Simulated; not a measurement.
## BAs: response to strain

Take BAs in the zinc blende structure (space group F-43m, No. 216; a = 4.8093 Å) as the base. Axes: x, y, z lie along the cube axes.

Strains are applied to the cell and any free atomic positions relax; under biaxial strain the out-of-plane vector relaxes too.

Level of theory: PBE (PAW, no spin-orbit coupling).

Notes on the quantities. pressure: mean of the normal stresses, compression positive.

```json
[
 {"case": "base", "pressure": "0.00 GPa", "ratio −ε⊥/ε∥": "–"},
 {"case": "biaxial strain −2.50 %, plane normal [111], relaxed out of plane", "pressure": "6.57 GPa", "ratio −ε⊥/ε∥": "0.23"},
 {"case": "biaxial strain −2.08 %, plane normal [111], relaxed out of plane", "pressure": "5.37 GPa", "ratio −ε⊥/ε∥": "0.22"},
 {"case": "biaxial strain −1.67 %, plane normal [111], relaxed out of plane", "pressure": "4.23 GPa", "ratio −ε⊥/ε∥": "0.22"},
 {"case": "biaxial strain −1.25 %, plane normal [111], relaxed out of plane", "pressure": "3.10 GPa", "ratio −ε⊥/ε∥": "0.22"},
 {"case": "biaxial strain −0.83 %, plane normal [111], relaxed out of plane", "pressure": "2.02 GPa", "ratio −ε⊥/ε∥": "0.22"},
 {"case": "biaxial strain +0.42 %, plane normal [111], relaxed out of plane", "pressure": "-0.96 GPa", "ratio −ε⊥/ε∥": "–"},
 {"case": "biaxial strain +1.25 %, plane normal [111], relaxed out of plane", "pressure": "-2.77 GPa", "ratio −ε⊥/ε∥": "0.21"},
 {"case": "biaxial strain +1.67 %, plane normal [111], relaxed out of plane", "pressure": "-3.62 GPa", "ratio −ε⊥/ε∥": "0.21"},
 {"case": "biaxial strain +2.08 %, plane normal [111], relaxed out of plane", "pressure": "-4.43 GPa", "ratio −ε⊥/ε∥": "0.20"}
]
```

No phonon test of stability was made.
